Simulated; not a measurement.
Reference: TiPbO3 (Pm-3m), PBEsol, rigid bands (plane waves, PAW, scalar-relativistic); axes and stresses refer to this cell.

```yaml
crystal:
  lattice:
    - [3.91933, 0.00000, 0.00000]
    - [0.00000, 3.91933, 0.00000]
    - [0.00000, 0.00000, 3.91933]
  atoms:
    - { symbol: Ti, position: [0.50000, 0.50000, 0.50000] }
    - { symbol: Pb, position: [0.00000, 0.00000, 0.00000] }
    - { symbol: O, position: [0.50000, 0.00000, 0.50000] }
    - { symbol: O, position: [0.00000, 0.50000, 0.50000] }
    - { symbol: O, position: [0.50000, 0.50000, 0.00000] }
```

The Seebeck coefficient, n-type 1e19 cm⁻³ is -481 μV/K, the band gap comes out as 1.57 eV and the hole conductivity mass is 0.45 mₑ.

Q: Change: functional PBE, cell relaxed with it. What happens to Seebeck coefficient, n-type 1e19 cm⁻³, band gap, hole conductivity mass?

A: Seebeck coefficient, n-type 1e19 cm⁻³ moves little, to -485 μV/K; band gap grows to 1.65 eV; hole conductivity mass goes up to 0.49 mₑ.

Masses are for dilute carriers at 300 K, harmonic means over directions unless an axis is named. Seebeck coefficients are for the stated density at 300 K, with one relaxation time for all states and whether or not that doping can be reached. Spin-orbit coupling is left out unless a row names it; without it the gap and masses of crystals with these elements can be far off. 

TiPbO3 (Pm-3m) is not the form stable at room temperature and pressure; it is a metastable, high-pressure, high- or low-temperature or hypothetical form.
